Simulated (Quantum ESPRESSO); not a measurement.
One base run on Mn₃SnH (Pm-3m, 5 atoms in the cell) and variants with some settings moved

```yaml
crystal:
  lattice:
    - [4.08838, 0.00000, 0.00000]
    - [0.00000, 4.08838, 0.00000]
    - [0.00000, 0.00000, 4.08838]
  atoms:
    - { symbol: Mn, position: [0.50000, 0.00000, 0.00000], spin: 4.0 }
    - { symbol: Mn, position: [0.00000, 0.50000, 0.00000], spin: 4.0 }
    - { symbol: Mn, position: [0.00000, 0.00000, 0.50000], spin: 4.0 }
    - { symbol: Sn, position: [0.50000, 0.50000, 0.50000] }
    - { symbol: H, position: [0.00000, 0.00000, 0.00000] }
```
(The spins are starting values, not results.)

Base run A: Quantum ESPRESSO with PBEsol, GBRV 1.5 ultrasoft (PBESOL) pseudopotentials, self-consistent single point.

Its settings: ecutwfc = 50 Ry; ecutrho = 400 Ry; occupations = smearing; smearing = methfessel-paxton; degauss = 0.0099958 Ry; nspin = 2; K_POINTS = automatic 5 5 5 0 0 0; conv_thr = 1e-10 Ry; mixing_beta = 0.3.

The starting cell comes from a database of computed structures (which also holds hypothetical and non-ambient phases and stackings), without a prior relaxation at this level. Its lattice was rescaled by a random factor within 2.5 % of one. The magnetic order is the one reached from the typed start; others were not searched systematically. In the base run, with a pressure of about -18 GPa the cell is away from its equilibrium volume at this level.

ΔF is the free energy per atom less that of run A. A dash stands where there is no value to compare (another energy zero or no entropy term, no result, no spin, no clean gap, or a mesh too coarse for one). Total energies depend on the potentials, the functional and any Hubbard or dispersion term, so they are compared only between runs that share all of them.

Run A gave: pressure (GPa) -18.18; size of the net moment (μB/atom) 1.76; k-points 10.

Runs:
- B: nosym: default → true
- C: smearing: methfessel-paxton → fermi-dirac; degauss: 0.0099958 Ry → 0.0036749 Ry
- D: ecutwfc: 50 Ry → 100 Ry; ecutrho: 400 Ry → default; nspin: 2 → default; pseudopotentials: {Mn: mn_pbesol_v1.5.uspp.F.UPF, Sn: sn_pbesol_v1.4.uspp.F.UPF, H: h_pbesol_v1.4.uspp.F.UPF} → {Mn: Mn.upf, Sn: Sn.upf, H: H.upf}; noncolin: default → true; lspinorb: default → true; and 2 further keys [PBEsol, spin-orbit coupling, PseudoDojo fully relativistic norm-conserving pseudopotentials, moments along x]
- E: degauss: 0.0099958 Ry → 0.02205 Ry; K_POINTS: automatic 5 5 5 0 0 0 → automatic 11 11 11 0 0 0
- F: K_POINTS: automatic 5 5 5 0 0 0 → automatic 7 7 7 1 1 1
- G: non-collinear run, moments along x (4 4 4 0 0 μB); nspin: 2 → default; noncolin: default → true; angle1(1): default → 90; angle2(1): default → 0
- H: conv_thr: 1e-10 Ry → 7.3e-14 Ry
- I: ecutwfc: 50 Ry → 100 Ry; ecutrho: 400 Ry → default; pseudopotentials: {Mn: mn_pbesol_v1.5.uspp.F.UPF, Sn: sn_pbesol_v1.4.uspp.F.UPF, H: h_pbesol_v1.4.uspp.F.UPF} → {Mn: Mn.upf, Sn: Sn.upf, H: H.upf} [PBEsol, PseudoDojo standard norm-conserving pseudopotentials]
- J: pseudopotentials: {Mn: mn_pbesol_v1.5.uspp.F.UPF, Sn: sn_pbesol_v1.4.uspp.F.UPF, H: h_pbesol_v1.4.uspp.F.UPF} → {Mn: mn_pbe_v1.5.uspp.F.UPF, Sn: sn_pbe_v1.4.uspp.F.UPF, H: h_pbe_v1.4.uspp.F.UPF}; input_dft: default → vdw-df2 [vdW-DF2]
- K: mixing_beta: 0.3 → 0.05

### Question
What does run F change against A?

### Answer
The free energy is nearly the same (within 1 meV/atom), the pressure goes from -18.18 to -17.22 GPa and the size of the net moment goes from 1.76 to 1.81 μB/atom.

### Question
What does run D change against A?

### Answer
The pressure goes from -18.18 to -16.33 GPa and the size of the net moment hardly changes (1.76 to 1.79 μB/atom).

### Question
What does run I change against A?

### Answer
The pressure goes from -18.18 to -16.36 GPa and the size of the net moment moves little (1.76 to 1.79 μB/atom).

```tsv
run	ΔF (meV/atom)	pressure (GPa)	size of the net moment (μB/atom)	k-points
A	0.00	-18.18	1.76	10
B	0.00	-18.18	1.76	63
C	-4.1	-18.11	1.76	10
D	–	-16.33	1.79	18
E	-0.04	-17.69	1.79	56
F	-0.13	-17.22	1.81	20
G	0.00	-18.18	1.76	18
H	0.00	-18.18	1.76	10
I	–	-16.36	1.79	10
J	–	-6.65	1.68	10
K	0.00	-18.18	1.76	10
```
